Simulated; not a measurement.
## What uniaxial strain ε_zz = −0.75 % does to CdGeAs2

The reference is CdGeAs2 in the chalcopyrite structure (space group I-42d, No. 122; a = 6.048 Å, c = 11.488 Å). Axes: x, y, z lie along a, b, c of the conventional cell.

It is then changed as follows: the cell is compressed by 0.75 % along z with no lateral relaxation; the atoms were free to relax, but the forces on them were already small (at most 0.005 eV/Å), so they kept their scaled positions.

Calculations: Kohn–Sham DFT with the PBE functional, run with PAW and 420 eV plane waves, without spin-orbit coupling. Settings: 8×8×8 k-points, 0.05 eV Fermi–Dirac smearing.

```tsv
quantity	base	changed	shift
volume per atom	26.26 Å³	26.06 Å³	-0.20 Å³
space group	I-42d (No. 122)	I-42d (No. 122)	–
shortest interatomic distance	2.484 Å	2.478 Å	-0.006 Å
energy relative to the base (free energy F)	0 meV/atom	+0.3 meV/atom	+0.3 meV/atom
pressure (mean of the normal stresses, compression positive)	-0.01 GPa	0.38 GPa	+0.39 GPa
stress (xx, yy, zz, yz, xz, xy; compression positive)	–	(0.30, 0.30, 0.54, 0.00, 0.00, 0.00) GPa	–
```

Whether these cells are dynamically stable was not tested. No band gap is given: the 8×8×8 mesh does not resolve the band edges near Γ, and PBE underestimates the gap of this semiconductor.
